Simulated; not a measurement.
For ZnCl2 (P4₂/nmc, No. 137), PBE (PAW) gives:

- lattice parameter a: 3.729 Å
- c axis length: 12.466 Å
- formation enthalpy: -1.190 eV/atom

**Question.** What does PBE-D3(BJ) (plane waves, PAW) give for the same quantities?

**Answer.** 
- lattice constant a: 3.678 Å (falls by 1.4 %)
- lattice parameter c: 10.767 Å (falls by 14 %)
- formation enthalpy: -1.230 eV/atom (moves by -0.040 eV/atom)

Changes are worked out from the printed values.

Unless a cell is named, each level is at its own relaxed cell (PBE 28.89, PBE-D3(BJ) 24.28 Å³/atom).

Caveats: the cell comes from a level without a dispersion term, which matters for the spacing of layers, chains or molecules (PBE). The program's density-functional and Hartree–Fock values are scalar-relativistic unless marked +SOC, with PAW data made under PBE.

The program is a quantum-chemistry and plane-wave code.
